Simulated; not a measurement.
CrO2 (P4₂/mnm, No. 136; start mp-21395) was calculated with HSE06 (PAW).

Numerical settings: plane-wave cutoff 460 eV, 6×6×10 k mesh (along the axes of the cell as run), Fermi–Dirac smearing 0.05 eV, spin-polarised start, scalar-relativistic PAW data made under PBE.

Cell (relaxed with PBEsol):

```cif
data_Cr2O4
_chemical_formula_sum 'Cr2 O4'
_space_group_name_H-M_alt 'P 1'
_space_group_IT_number 1
_cell_length_a 4.39176
_cell_length_b 4.39237
_cell_length_c 2.88755
_cell_angle_alpha 90.000
_cell_angle_beta 90.000
_cell_angle_gamma 90.000
loop_
_space_group_symop_operation_xyz
  'x, y, z'
loop_
_atom_site_label
_atom_site_type_symbol
_atom_site_fract_x
_atom_site_fract_y
_atom_site_fract_z
_atom_site_occupancy
Cr1 Cr 0.50000 0.50000 0.50000 1
Cr2 Cr 0.00000 0.00000 0.00000 1
O1 O 0.80323 0.19665 0.50000 1
O2 O 0.19677 0.80335 0.50000 1
O3 O 0.30323 0.30335 0.00000 1
O4 O 0.69677 0.69665 0.00000 1
```

Problem. Estimate the magnetic moment (largest site, within a sphere) that the calculation returns.

Solution. 
magnetic moment (largest site, within a sphere): 1.85 μB

Note: the magnetic order (ferromagnetic) was assumed, not searched for or taken from measurement; cell and atoms aren't relaxed at this level (largest force component 0.36 eV/Å, pressure 1.4 GPa).

Moments are spin moments.

The computed numbers hold no vibrational or temperature effects.

A start named mp-… is a Materials Project structure, which can be a computed phase never made.

The program is a quantum-chemistry and plane-wave code.
